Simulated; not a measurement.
Take BeSe in the zinc blende structure (space group F-43m, No. 216; a = 5.129 Å) as the base. Axes: x, y, z lie along the cube axes.

The values are results of PBEsol, no SOC, not measurements.

Base values:

```
Quantity               Value
-------------------  -------
Band gap             2.47 eV
Smallest direct gap  4.28 eV
```

One thing is altered: biaxial strain +2.50 %, plane normal [001], relaxed out of plane (Cartesian); in-plane vectors clamped, the third vector and the atoms free.

Problem. Predict the new band gap and smallest direct gap.

Solution. The band gap falls by 0.28 eV (2.47 eV → 2.19 eV); the smallest direct gap drops by 0.36 eV to 3.92 eV.

No phonon test of stability was made.
